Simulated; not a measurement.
Faces of Ti3Al in 1x1 cells, as slabs relaxed from ideal cuts; for each face the lowest of the symmetric, stoichiometric cuts and spin starts that were computed. The slabs keep the symmetry of their cuts; real faces may buckle, or reconstruct in larger cells. No spin-orbit coupling, no Hubbard U.

The numbers are results of PBE (plane waves to 420 eV, PAW), not measurements.

```csv
face,cell area (Å²),outermost plane spacing of the ideal cut (Å),γ unrelaxed (J/m²),γ relaxed (J/m²),"work function, top face (eV)"
(0001),28.69,2.33,2.01,1.97,___
(10-11),39.26,1.12,2.29,2.20,3.53
(11-21),54.56,1.22,2.24,___,___
```

**Question.** Some entries are withheld; supply them.

**Answer.** 
- (0001), work function, top face (eV): 4.30
- (11-21), γ relaxed (J/m²): 2.17
- (11-21), work function, top face (eV): 3.78
